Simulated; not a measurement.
Step 2 of the relaxation of Au interstitial in beta tin, charge 0: positions (Å) and forces (eV/Å). Level of theory: PBE, PAW (plane waves to 420 eV). 5×5×3 Γ-centred k-points, no spin polarisation. The relaxation began from host sites. No random moves were made, so the site's symmetry is held. Other starts of this defect can end lower.

```
33
Lattice="5.9351 5.9351 0.0000 -5.9351 5.9351 0.0000 0.0000 0.0000 12.9045" Properties=species:S:1:pos:R:3:forces:R:3 pbc="T T T"
Sn     0.0711    -0.0711     0.0000    1.1447   -1.1447    0.0000
Sn    -3.0641     3.0475     1.7374   -1.3918    1.0673    1.6358
Sn     0.1546     3.0677     0.8706    1.8688    1.5986    0.9767
Sn    -2.9653     5.9381     2.4208    0.0386    0.1617    0.0468
Sn     2.9764     2.9660     1.6133    0.3854   -0.0204    0.0909
Sn    -0.0003     5.9354     0.0000   -0.0440    0.0440    0.0000
Sn     2.9618     5.9253     2.4330   -0.0399   -0.1277    0.1990
Sn    -0.0022     8.9006     0.8093   -0.0553   -0.0735    0.0541
Sn     0.0034    -0.0044     3.2265    0.0512   -0.0885    0.0285
Sn    -2.9678     2.9663     4.8425    0.0112   -0.0565    0.0171
Sn     0.0003     2.9681     4.0341    0.0084   -0.0081    0.0272
Sn    -2.9667     5.9345     5.6457    0.0030   -0.0061   -0.0265
Sn     2.9679     2.9680     4.8391   -0.0205    0.0299   -0.0113
Sn    -0.0032     5.9376     3.2268   -0.0579    0.0456    0.0264
Sn     2.9672     5.9354     5.6483    0.0029   -0.0062    0.0341
Sn    -0.0022     8.9030     4.0341   -0.0349    0.0137    0.0435
Sn    -0.0013     0.0013     6.4522   -0.0272    0.0272    0.0000
Sn    -2.9663     2.9678     8.0620    0.0565   -0.0112   -0.0171
Sn    -0.0003     2.9679     7.2562    0.0062   -0.0029   -0.0341
Sn    -2.9679     5.9373     8.8704   -0.0137    0.0349   -0.0435
Sn     2.9671     2.9672     8.0653   -0.0299    0.0205    0.0113
Sn     0.0002     5.9349     6.4522    0.0136   -0.0136    0.0000
Sn     2.9670     5.9348     8.8704    0.0081   -0.0084   -0.0272
Sn     0.0006     8.9018     7.2588    0.0061   -0.0030    0.0265
Sn     0.0044    -0.0034     9.6779    0.0885   -0.0512   -0.0285
Sn    -3.0475     3.0641    11.1671   -1.0673    1.3918   -1.6358
Sn     0.0098     2.9733    10.4715    0.1277    0.0399   -0.1990
Sn    -2.9655     5.9373    12.0952    0.0735    0.0553   -0.0541
Sn     2.9691     2.9587    11.2912    0.0204   -0.3854   -0.0909
Sn    -0.0025     5.9383     9.6777   -0.0456    0.0579   -0.0264
Sn     2.8674     5.7805    12.0338   -1.5986   -1.8688   -0.9767
Sn    -0.0030     8.9005    10.4837   -0.1617   -0.0386   -0.0468
Au    -1.7733     1.7733     0.0000    0.6756   -0.6756    0.0000
```

The cell's energy here lies 1.29 eV above the relaxed end, reached after 7 steps.
